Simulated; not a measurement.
A geometry from early in the relaxation of F on the 1x1 (0001) surface of hcp Co, ferromagnetic, one in a 1x1 cell, started at the site 'hollow Co-Co-Co'.

```xyz
5
Lattice="2.4929 0.0000 0.0000 -1.2465 2.1589 0.0000 0.0000 0.0000 25.5000" Properties=species:S:1:pos:R:3 pbc="T T T"
Co     1.2465     0.7196     9.7630
Co     0.0000     1.4393    11.7164
Co     1.2465     0.7196    13.7736
Co     0.0000     1.4393    15.7721
F     -1.2465     2.1589    17.0404
```

Set-up: 5 atoms, 6.0 Å thick at the start under the adsorbate (thin: gaps and levels are the slab's own); mesh 14x14x1; 0.1 eV smearing; dipole correction on; one frame; start symmetry kept, larger cells not searched; spin-polarised, no spin-orbit, no U, no dispersion correction.

Task: Which of the free atoms feel forces over three tenths of the largest with PBE, and what are they? Held atoms (counted from 1): 1, 2.

Result: 

```csv
atom,Fx (eV/Å),Fy,Fz
F5,0.00,0.00,1.89
Co4,0.00,0.00,-1.50
```
